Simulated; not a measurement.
Consider a 48-atom cell of (Zr,Si)O2 started in the monoclinic (baddeleyite) structure, site fractions Zr 0.938, Si 0.062, short-range order -0.07 among the nearest mixed sites of the first mixed sublattice (0 is random, a negative value favours unlike neighbours), space group P1 at the end. Its start:

```
CELL_PARAMETERS angstrom
     10.26202     0.04447    -1.72016
      0.05100    10.47683     0.03216
      0.00650     0.01648     5.40711
ATOMIC_POSITIONS crystal
  Zr 0.14228 0.23365 0.69138
  Zr 0.14665 0.72016 0.73005
  Zr 0.62979 0.23452 0.70708
  Zr 0.63768 0.72820 0.71554
  Zr 0.36034 0.27862 0.25891
  Zr 0.36597 0.77534 0.29872
  Zr 0.86021 0.26904 0.29141
  Zr 0.86737 0.77076 0.30451
  Si 0.38915 0.47547 0.80042
  Zr 0.35977 0.98060 0.79048
  Zr 0.86164 0.47726 0.79154
  Zr 0.86458 0.97892 0.79516
  Zr 0.13814 0.02135 0.20619
  Zr 0.13782 0.51723 0.21474
  Zr 0.63890 0.02320 0.21269
  Zr 0.63897 0.52365 0.20946
  O  0.03252 0.08893 0.85229
  O  0.03128 0.58564 0.86315
  O  0.52829 0.09466 0.85662
  O  0.52301 0.58292 0.84822
  O  0.46459 0.42182 0.11341
  O  0.46711 0.91815 0.15617
  O  0.96121 0.41116 0.14336
  O  0.96892 0.91038 0.15313
  O  0.45231 0.35922 0.63188
  O  0.46989 0.83954 0.65913
  O  0.96794 0.33829 0.64523
  O  0.97030 0.83264 0.65921
  O  0.02544 0.15373 0.35633
  O  0.04149 0.65769 0.37326
  O  0.53063 0.17111 0.35302
  O  0.53627 0.66618 0.35533
  O  0.25213 0.38838 0.90221
  O  0.22708 0.87754 0.97809
  O  0.72016 0.37339 0.97142
  O  0.72546 0.87373 0.98339
  O  0.27053 0.13517 0.01291
  O  0.26547 0.63995 0.07064
  O  0.77180 0.12917 0.02440
  O  0.77163 0.62907 0.02706
  O  0.27527 0.11469 0.51291
  O  0.28901 0.58058 0.59049
  O  0.76824 0.12371 0.52980
  O  0.77614 0.62262 0.52821
  O  0.20064 0.34795 0.39077
  O  0.22540 0.86735 0.48322
  O  0.72253 0.37866 0.47384
  O  0.72807 0.87802 0.48261
```

All values below come from PBE (plane waves to 420 eV, PAW). Spin–orbit coupling is left out; PBE gaps are too small against experiment. Its k-point mesh 2×2×4, Fermi–Dirac width 0.01 eV.

Predict the alloy's volume, bond lengths and gap.

The volume per atom comes out as 11.93 Å³, the O–Zr bonds (within 1.22 times the sum of covalent radii) is 2.182 Å on average, from 2.003 to 2.819 (105) and the O–Si bonds (within 1.22 times the sum of covalent radii) is 1.786 Å on average, from 1.712 to 1.840 (5). The check of the structure type is not passed: over a tenth of the atoms count other neighbours than the ideal type within 1.2 times their shortest bond (scaled by covalent radii), so no mixing enthalpy is given and the PBE gap over the mesh and listed points off it is 3.78 eV.
